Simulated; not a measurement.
Start of a relaxation of (BAs)4/(InN)5 zinc blende (111) superlattice on BAs (InN held in this type, which need not be the stable form):

```
CELL_PARAMETERS angstrom
      3.40084     0.00000     0.00000
     -1.70042     2.94522     0.00000
      0.00000     0.00000    26.16793
ATOMIC_POSITIONS crystal
  B  0.00000 0.00000 0.00000
  As 0.00000 0.00000 0.07958
  B  0.33333 0.66667 0.10611
  As 0.33333 0.66667 0.18569
  B  0.66667 0.33333 0.21222
  As 0.66667 0.33333 0.29180
  B  0.00000 0.00000 0.31833
  As 0.00000 0.00000 0.39792
  In 0.33333 0.66667 0.42557
  N  0.33333 0.66667 0.51190
  In 0.66667 0.33333 0.54068
  N  0.66667 0.33333 0.62701
  In 0.00000 0.00000 0.65579
  N  0.00000 0.00000 0.74212
  In 0.33333 0.66667 0.77090
  N  0.33333 0.66667 0.85724
  In 0.66667 0.33333 0.88601
  N  0.66667 0.33333 0.97235
```

Calculation: PBE (plane waves to 420 eV, PAW). No spin–orbit coupling. Its k-point mesh 12×12×1, Fermi–Dirac width 0.01 eV.

Held fixed: cell quantities a, b, angles; free forces relaxed under 0.02 eV/Å.

**Question.** What does it relax into, and how much energy is released?

**Answer.** The energy falls by 6.371 eV, and the end has space group P3m1, which the start had and the run cannot lower.

```
CELL_PARAMETERS angstrom
      3.40084     0.00000     0.00000
     -1.70042     2.94522     0.00000
      0.00000     0.00000    28.56825
ATOMIC_POSITIONS crystal
  B  0.00000 0.00000 0.98779
  As 0.00000 0.00000 0.05967
  B  0.33333 0.66667 0.08337
  As 0.33333 0.66667 0.15646
  B  0.66667 0.33333 0.18051
  As 0.66667 0.33333 0.25361
  B  0.00000 0.00000 0.27881
  As 0.00000 0.00000 0.35057
  In 0.33333 0.66667 0.47383
  N  0.33333 0.66667 0.55096
  In 0.66667 0.33333 0.57991
  N  0.66667 0.33333 0.65579
  In 0.00000 0.00000 0.68500
  N  0.00000 0.00000 0.76090
  In 0.33333 0.66667 0.79013
  N  0.33333 0.66667 0.86609
  In 0.66667 0.33333 0.89522
  N  0.66667 0.33333 0.97263
```
